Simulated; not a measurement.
Start from ZrN in the rock salt structure (space group Fm-3m, No. 225; a = 4.5956 Å; relaxed with 0.1 eV smearing). Axes: x, y, z lie along the cube axes.

Calculations: plane-wave PAW DFT at the PBE level (unnamed code 420 eV), no spin-orbit coupling, earlier PAW set.

Strains are applied to the cell and any free atomic positions relax.

One change was made to it. Results:

| quantity | base | after |
|---|---|---|
| energy relative to the base (free energy F) | 0 meV/atom | +8.5 meV/atom |
| shortest interatomic distance | 2.298 Å | 2.298 Å |
| pressure (mean of the normal stresses, compression positive) | 0.0 GPa | -4.8 GPa |

Name the change that was made.
(A) uniaxial strain ε_xx = +0.51 %
(B) uniaxial strain ε_yy = +2.16 %
(C) isotropic strain +2.01 %

B, uniaxial strain ε_yy = +2.16 %. For comparison, the energy relative to the base in the other runs: uniaxial strain ε_xx = +0.51 % gives +0.5 meV/atom; isotropic strain +2.01 % gives +32 meV/atom.

No phonon test of stability was made. All final runs are without spin polarisation. An odd electron count without spin: ZrN.
